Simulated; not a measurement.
A 216-atom cell of As on the Si site + As on the Si site in silicon, charge +2, off equilibrium (a step of a relaxation). These are PBE, PAW (plane waves to 420 eV) values and carry that method's errors. Γ-point k-points, no spin polarisation. The relaxation began from the geometry relaxed at the charge before, with small random moves.

```
216
Lattice="16.410 0.000 0.000 0.000 16.410 0.000 0.000 0.000 16.410" Properties=species:S:1:pos:R:3 pbc="T T T"
As    -0.032    -0.033    -0.019
Si    -0.046     2.786     2.786
As     1.400     1.404     1.388
Si     1.387     4.112     4.110
Si     2.783    -0.057     2.784
Si     2.795     2.794    -0.053
Si     4.115     1.391     4.115
Si     4.119     4.120     1.388
Si    -0.001    -0.001     5.496
Si    -0.002     2.740     8.209
Si     1.367     1.369     6.853
Si     1.367     4.107     9.572
Si     2.739     0.001     8.209
Si     2.734     2.735     5.487
Si     4.107     1.371     9.571
Si     4.107     4.109     6.845
Si     0.001     0.000    10.928
Si     0.017     2.741    13.657
Si     1.369     1.371    12.286
Si     1.344     4.128    15.037
Si     2.743     0.019    13.653
Si     2.743     2.744    10.930
Si     4.123     1.351    15.037
Si     4.103     4.107    12.301
Si    -0.005     5.498    -0.003
Si    -0.002     8.209     2.739
Si     1.367     6.853     1.368
Si     1.366     9.573     4.107
Si     2.733     5.485     2.734
Si     2.739     8.210    -0.001
Si     4.106     6.843     4.108
Si     4.104     9.573     1.367
Si    -0.009     5.473     5.473
Si     0.000     8.204     8.204
Si     1.367     6.838     6.838
Si     1.366     9.573     9.574
Si     2.734     5.476     8.208
Si     2.736     8.208     5.474
Si     4.103     6.844     9.572
Si     4.104     9.575     6.840
Si     0.000     5.473    10.938
Si    -0.001     8.209    13.670
Si     1.363     6.842    12.306
Si     1.368     9.571    15.039
Si     2.738     5.473    13.667
Si     2.737     8.208    10.941
Si     4.099     6.841    15.041
Si     4.105     9.576    12.308
Si    -0.001    10.927     0.000
Si     0.018    13.655     2.742
Si     1.368    12.286     1.371
Si     1.350    15.037     4.126
Si     2.741    10.931     2.743
Si     2.738    13.659     0.020
Si     4.105    12.304     4.106
Si     4.120    15.041     1.349
Si     0.002    10.939     5.473
Si     0.000    13.672     8.208
Si     1.365    12.306     6.842
Si     1.370    15.041     9.570
Si     2.737    10.940     8.209
Si     2.742    13.667     5.475
Si     4.104    12.308     9.575
Si     4.101    15.044     6.840
Si    -0.003    10.940    10.939
Si    -0.023    13.660    13.662
Si     1.371    12.304    12.303
Si     1.424    14.988    14.990
Si     2.733    10.939    13.678
Si     2.735    13.678    10.938
Si     4.108    12.308    15.036
Si     4.112    15.040    12.303
Si     5.495     0.001    -0.001
Si     5.487     2.739     2.738
Si     6.848     1.369     1.370
Si     6.845     4.109     4.109
Si     8.208     0.001     2.740
Si     8.206     2.740     0.000
Si     9.570     1.371     4.109
Si     9.569     4.107     1.369
Si     5.474    -0.002     5.477
Si     5.474     2.741     8.208
Si     6.840     1.372     6.842
Si     6.840     4.105     9.576
Si     8.207     0.002     8.210
Si     8.207     2.740     5.475
Si     9.575     1.367     9.578
Si     9.572     4.106     6.842
Si     5.474     0.005    10.937
Si     5.471     2.746    13.668
Si     6.839     1.368    12.310
Si     6.840     4.103    15.043
Si     8.207     0.003    13.675
Si     8.206     2.739    10.944
Si     9.568     1.372    15.041
Si     9.573     4.107    12.310
Si     5.475     5.478    -0.007
Si     5.471     8.209     2.739
Si     6.838     6.841     1.371
Si     6.839     9.573     4.105
Si     8.207     5.474     2.737
Si     8.204     8.207     0.001
Si     9.573     6.843     4.105
Si     9.571     9.575     1.368
Si     5.471     5.473     5.473
Si     5.471     8.208     8.206
Si     6.838     6.839     6.841
Si     6.838     9.575     9.575
Si     8.205     5.472     8.208
Si     8.205     8.208     5.473
Si     9.571     6.840     9.573
Si     9.570     9.573     6.841
Si     5.473     5.476    10.936
Si     5.471     8.205    13.673
Si     6.838     6.841    12.306
Si     6.836     9.573    15.042
Si     8.204     5.473    13.675
Si     8.204     8.207    10.941
Si     9.570     6.840    15.043
Si     9.570     9.575    12.307
Si     5.471    10.940     0.004
Si     5.471    13.670     2.744
Si     6.839    12.307     1.367
Si     6.839    15.046     4.104
Si     8.205    10.942     2.740
Si     8.206    13.673     0.004
Si     9.573    12.307     4.107
Si     9.569    15.040     1.371
Si     5.474    10.940     5.476
Si     5.471    13.677     8.207
Si     6.839    12.309     6.841
Si     6.838    15.042     9.573
Si     8.205    10.940     8.208
Si     8.204    13.675     5.473
Si     9.572    12.307     9.573
Si     9.571    15.040     6.841
Si     5.470    10.942    10.941
Si     5.476    13.675    13.672
Si     6.840    12.306    12.306
Si     6.848    15.034    15.039
Si     8.204    10.939    13.677
Si     8.206    13.675    10.940
Si     9.572    12.308    15.043
Si     9.571    15.044    12.307
Si    10.926     0.002     0.002
Si    10.929     2.744     2.745
Si    12.284     1.371     1.371
Si    12.300     4.105     4.106
Si    13.653     0.019     2.743
Si    13.653     2.741     0.021
Si    15.038     1.351     4.126
Si    15.037     4.126     1.345
Si    10.935     0.003     5.477
Si    10.940     2.739     8.208
Si    12.304     1.365     6.845
Si    12.306     4.104     9.575
Si    13.673     0.001     8.210
Si    13.665     2.740     5.473
Si    15.040     1.369     9.571
Si    15.041     4.100     6.839
Si    10.943     0.001    10.944
Si    10.937     2.739    13.681
Si    12.307     1.376    12.310
Si    12.304     4.113    15.039
Si    13.669    -0.019    13.673
Si    13.675     2.736    10.941
Si    15.000     1.412    14.997
Si    15.036     4.112    12.306
Si    10.937     5.475     0.004
Si    10.940     8.207     2.738
Si    12.305     6.842     1.366
Si    12.306     9.572     4.106
Si    13.667     5.471     2.740
Si    13.669     8.209    -0.001
Si    15.040     6.838     4.100
Si    15.039     9.570     1.369
Si    10.936     5.476     5.476
Si    10.938     8.205     8.205
Si    12.306     6.840     6.839
Si    12.304     9.572     9.572
Si    13.673     5.469     8.205
Si    13.671     8.204     5.470
Si    15.040     6.836     9.572
Si    15.040     9.570     6.837
Si    10.939     5.473    10.939
Si    10.933     8.207    13.673
Si    12.302     6.841    12.304
Si    12.302     9.572    15.041
Si    13.672     5.478    13.673
Si    13.671     8.206    10.936
Si    15.032     6.851    15.036
Si    15.038     9.571    12.305
Si    10.938    10.939     0.000
Si    10.937    13.678     2.738
Si    12.300    12.301     1.377
Si    12.303    15.037     4.115
Si    13.677    10.937     2.737
Si    13.657    13.660    -0.019
Si    15.035    12.303     4.111
Si    14.976    14.984     1.430
Si    10.937    10.939     5.474
Si    10.939    13.675     8.208
Si    12.305    12.304     6.843
Si    12.306    15.041     9.575
Si    13.674    10.936     8.206
Si    13.672    13.673     5.479
Si    15.041    12.305     9.570
Si    15.036    15.036     6.848
Si    10.938    10.940    10.940
Si    10.934    13.673    13.674
Si    12.306    12.308    12.308
Si    12.290    15.046    15.047
Si    13.669    10.934    13.671
Si    13.671    13.672    10.937
Si    15.043    12.291    15.045
Si    15.042    15.045    12.294
```

**Question.** Which atoms (counted from 1) feel the largest forces, and how much energy is released by the end of this relaxation?

**Answer.** 
| atom | Fx | Fy | Fz | size (eV/Å) |
|---|---|---|---|---|
| As1 | -0.17 | -0.25 | -0.24 | 0.38 |
| As3 | 0.21 | 0.14 | 0.28 | 0.38 |
| Si167 | -0.08 | 0.20 | 0.02 | 0.21 |
| Si2 | -0.19 | 0.03 | -0.03 | 0.19 |
Relaxation lowers the energy by 0.024 eV.
